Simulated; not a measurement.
Consider Nb in the bcc (W type) structure (space group Im-3m, No. 229; a = 3.248 Å; relaxed with 0.1 eV smearing). Axes: x, y, z lie along the cube axes.

Computed with plane-wave PAW DFT at the LDA level (unnamed code 420 eV), without spin-orbit coupling.

Strains are applied to the cell and any free atomic positions relax.

One change was made to it. Results:

The energy is nearly the same; the shortest interatomic distance shrinks by 2.1 pm (281.3 pm → 279.2 pm).

### Question
Which change produced these results?
A. tensor shear ε_xy = +0.57 %
B. tensor shear ε_xy = +1.14 %
C. tensor shear ε_xy = +0.29 %

### Answer
B, tensor shear ε_xy = +1.14 %. For comparison, the shortest interatomic distance in the other runs: tensor shear ε_xy = +0.29 % gives 280.8 pm; tensor shear ε_xy = +0.57 % gives 280.3 pm.

Stability against distortions was not tested. All final runs are without spin polarisation.
